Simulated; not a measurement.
System: BSi2As (model structure, started from the BC2N type, R3m, No. 160, 4 atoms in the cell). Method: HSE06 (PAW).

Numerical settings: plane-wave cutoff 460 eV, 8×8×8 k mesh, Fermi–Dirac smearing 0.05 eV, scalar-relativistic PAW data made under PBE.

Cell (relaxed with PBEsol):

```xyz
4
Lattice="1.7760 1.0254 6.0182 -1.7760 1.0254 6.0182 0.0000 -2.0508 6.0182" Properties=species:S:1:pos:R:3 pbc="T T T"
B      0.0000     0.0000    -0.1032
As     0.0000     0.0000     1.9968
Si     0.0000     0.0000     9.1616
Si     0.0000     0.0000    11.5139
```

**Question.** Predict the band gap, smallest direct gap on the k points sampled and Γ–Γ gap.

**Answer.** 
* **band gap**: 0.25 eV (on the SCF k mesh) (indirect)
* **smallest direct gap on the k points sampled**: 1.84 eV
* **Γ–Γ gap**: 2.20 eV

Note: PBE has no gap here, and a hybrid on a coarse mesh can open a false one; the relaxation could raise the start's symmetry but not lower it, so the cell can be a saddle point; cell and atoms aren't relaxed at this level (largest force component 0.29 eV/Å, pressure 0.4 GPa).

Spin–orbit coupling is not included.

A model structure was made by putting elements into a prototype or built by hand; it is no filed structure, need not be a known phase, and can be a saddle point held by its symmetry.
